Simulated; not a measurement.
Input:

```
CELL_PARAMETERS angstrom
      3.28659     0.00000     0.00000
     -1.64329     2.84627     0.00000
      0.00000     0.00000    12.94386
ATOMIC_POSITIONS crystal
  Se 0.66667 0.33333 0.12019
  W  0.00000 0.00000 0.25000
  Se 0.66667 0.33333 0.37981
  Se 0.33333 0.66667 0.62019
  W  0.00000 0.00000 0.75000
  Se 0.33333 0.66667 0.87981
```

No spin polarisation.

Method: PBE-D3(BJ)/PAW, no spin-orbit coupling, earlier PAW set. Settings: 12×12×3 k-points, 0.05 eV Fermi–Dirac smearing.

What is the computed band gap?

0.98 eV.

What is the computed width of the top valence band?

1.45 eV.

With W present, leaving out spin-orbit coupling can change the band edges. Stability against distortions was not tested. The cell was made from WSe₂ in the 2H-MoS2 type structure (space group P6_3/mmc, No. 194; layered, stacked along the Cartesian z axis) by this change: the layers are restacked (two layers a cell, second turned by 180° and shifted by a/√3 the other way, start P6_3/mmc; a/√3 is a third of the long diagonal of a hexagonal layer's cell, and shifts in brackets are in units of the in-plane vectors) and relaxed.
